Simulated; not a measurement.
Given:

```
MgO
1.0
    0.00000     2.12687     2.19067
    2.12687     0.00000     2.19067
    2.12687     2.12687     0.00000
Mg O
1 1
Direct
  0.00000   0.00000   0.00000
  0.50000   0.50000   0.50000
```

No spin polarisation.

Computed with DFT with PBE, PAW potentials and a 420 eV plane-wave cutoff, scalar-relativistic without spin-orbit coupling. Settings: 13×13×13 k-points, 0.05 eV Fermi–Dirac smearing.

### Question
What band gap does the calculation give?

### Answer
4.15 eV.

### Question
What is the computed electron mass?

### Answer
0.31 mₑ along z, 0.33 mₑ across (at Γ).

The cells carry an imposed strain or load. Effective masses come from finite differences of ±0.01 Å⁻¹. No phonon test of stability was made. The cell was made from MgO in the rock salt structure (space group Fm-3m, No. 225) by this change: uniaxial strain ε_zz = +3.00 %.
